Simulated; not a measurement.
Start of a relaxation of (AlP)2/(GaAs)16 wurtzite (0001) superlattice on GaAs (AlP and GaAs held in this type, which need not be the stable form):

```yaml
crystal:
  lattice:
    - [4.04958, 0.00000, 0.00000]
    - [-2.02479, 3.50704, 0.00000]
    - [0.00000, 0.00000, 59.59330]
  atoms:
    - { symbol: Al, position: [0.33333, 0.66667, 0.00000] }
    - { symbol: P, position: [0.33333, 0.66667, 0.03912] }
    - { symbol: Al, position: [0.66667, 0.33333, 0.05202] }
    - { symbol: P, position: [0.66667, 0.33333, 0.09114] }
    - { symbol: Ga, position: [0.33333, 0.66667, 0.10453] }
    - { symbol: As, position: [0.33333, 0.66667, 0.14664] }
    - { symbol: Ga, position: [0.66667, 0.33333, 0.16053] }
    - { symbol: As, position: [0.66667, 0.33333, 0.20264] }
    - { symbol: Ga, position: [0.33333, 0.66667, 0.21653] }
    - { symbol: As, position: [0.33333, 0.66667, 0.25864] }
    - { symbol: Ga, position: [0.66667, 0.33333, 0.27253] }
    - { symbol: As, position: [0.66667, 0.33333, 0.31464] }
    - { symbol: Ga, position: [0.33333, 0.66667, 0.32852] }
    - { symbol: As, position: [0.33333, 0.66667, 0.37063] }
    - { symbol: Ga, position: [0.66667, 0.33333, 0.38452] }
    - { symbol: As, position: [0.66667, 0.33333, 0.42663] }
    - { symbol: Ga, position: [0.33333, 0.66667, 0.44052] }
    - { symbol: As, position: [0.33333, 0.66667, 0.48263] }
    - { symbol: Ga, position: [0.66667, 0.33333, 0.49652] }
    - { symbol: As, position: [0.66667, 0.33333, 0.53863] }
    - { symbol: Ga, position: [0.33333, 0.66667, 0.55251] }
    - { symbol: As, position: [0.33333, 0.66667, 0.59462] }
    - { symbol: Ga, position: [0.66667, 0.33333, 0.60851] }
    - { symbol: As, position: [0.66667, 0.33333, 0.65062] }
    - { symbol: Ga, position: [0.33333, 0.66667, 0.66451] }
    - { symbol: As, position: [0.33333, 0.66667, 0.70662] }
    - { symbol: Ga, position: [0.66667, 0.33333, 0.72051] }
    - { symbol: As, position: [0.66667, 0.33333, 0.76262] }
    - { symbol: Ga, position: [0.33333, 0.66667, 0.77650] }
    - { symbol: As, position: [0.33333, 0.66667, 0.81861] }
    - { symbol: Ga, position: [0.66667, 0.33333, 0.83250] }
    - { symbol: As, position: [0.66667, 0.33333, 0.87461] }
    - { symbol: Ga, position: [0.33333, 0.66667, 0.88850] }
    - { symbol: As, position: [0.33333, 0.66667, 0.93061] }
    - { symbol: Ga, position: [0.66667, 0.33333, 0.94450] }
    - { symbol: As, position: [0.66667, 0.33333, 0.98661] }
```

All values below come from PBE (plane waves to 420 eV, PAW). No spin–orbit coupling. Its k-point mesh 9×9×1, Fermi–Dirac width 0.01 eV.

Held fixed: cell quantities a, b, angles; free forces relaxed under 0.02 eV/Å.

Problem. What does it relax into, and how much energy is released?

Solution. The energy falls by 0.059 eV, and the end has space group P3m1, which the start had and the run cannot lower.

```yaml
crystal:
  lattice:
    - [4.04958, 0.00000, 0.00000]
    - [-2.02479, 3.50704, 0.00000]
    - [0.00000, 0.00000, 59.65724]
  atoms:
    - { symbol: Al, position: [0.33333, 0.66667, 0.99985] }
    - { symbol: P, position: [0.33333, 0.66667, 0.04003] }
    - { symbol: Al, position: [0.66667, 0.33333, 0.05226] }
    - { symbol: P, position: [0.66667, 0.33333, 0.09247] }
    - { symbol: Ga, position: [0.33333, 0.66667, 0.10505] }
    - { symbol: As, position: [0.33333, 0.66667, 0.14693] }
    - { symbol: Ga, position: [0.66667, 0.33333, 0.16099] }
    - { symbol: As, position: [0.66667, 0.33333, 0.20283] }
    - { symbol: Ga, position: [0.33333, 0.66667, 0.21692] }
    - { symbol: As, position: [0.33333, 0.66667, 0.25877] }
    - { symbol: Ga, position: [0.66667, 0.33333, 0.27285] }
    - { symbol: As, position: [0.66667, 0.33333, 0.31470] }
    - { symbol: Ga, position: [0.33333, 0.66667, 0.32879] }
    - { symbol: As, position: [0.33333, 0.66667, 0.37064] }
    - { symbol: Ga, position: [0.66667, 0.33333, 0.38472] }
    - { symbol: As, position: [0.66667, 0.33333, 0.42657] }
    - { symbol: Ga, position: [0.33333, 0.66667, 0.44066] }
    - { symbol: As, position: [0.33333, 0.66667, 0.48251] }
    - { symbol: Ga, position: [0.66667, 0.33333, 0.49659] }
    - { symbol: As, position: [0.66667, 0.33333, 0.53845] }
    - { symbol: Ga, position: [0.33333, 0.66667, 0.55253] }
    - { symbol: As, position: [0.33333, 0.66667, 0.59439] }
    - { symbol: Ga, position: [0.66667, 0.33333, 0.60847] }
    - { symbol: As, position: [0.66667, 0.33333, 0.65033] }
    - { symbol: Ga, position: [0.33333, 0.66667, 0.66441] }
    - { symbol: As, position: [0.33333, 0.66667, 0.70627] }
    - { symbol: Ga, position: [0.66667, 0.33333, 0.72035] }
    - { symbol: As, position: [0.66667, 0.33333, 0.76221] }
    - { symbol: Ga, position: [0.33333, 0.66667, 0.77629] }
    - { symbol: As, position: [0.33333, 0.66667, 0.81814] }
    - { symbol: Ga, position: [0.66667, 0.33333, 0.83223] }
    - { symbol: As, position: [0.66667, 0.33333, 0.87408] }
    - { symbol: Ga, position: [0.33333, 0.66667, 0.88816] }
    - { symbol: As, position: [0.33333, 0.66667, 0.93000] }
    - { symbol: Ga, position: [0.66667, 0.33333, 0.94412] }
    - { symbol: As, position: [0.66667, 0.33333, 0.98593] }
```
